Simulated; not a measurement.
Here is the system:

```xyz
2
Lattice="3.4575 0.0000 0.0000 1.7287 2.9942 0.0000 1.7287 -0.9981 2.7671" Properties=species:S:1:pos:R:3 pbc="T T T"
B      0.0000     0.0000    -0.0044
As     3.4575     0.0000     2.0797
```

No spin polarisation.

Level of theory: PBE/PAW, no spin-orbit coupling. Settings: 12×12×12 k-points, 0.05 eV Fermi–Dirac smearing.

**Question.** Predict the pressure and gap character.

**Answer.** The pressure (mean of the normal stresses, compression positive) is -3.62 GPa and the gap character is indirect, Γ → F–Γ (18 % along).

The cells carry an imposed strain or load. No phonon test of stability was made. The cell was made from BAs in the zinc blende structure (space group F-43m, No. 216) by this change: biaxial strain +1.67 %, plane normal [111], relaxed out of plane.
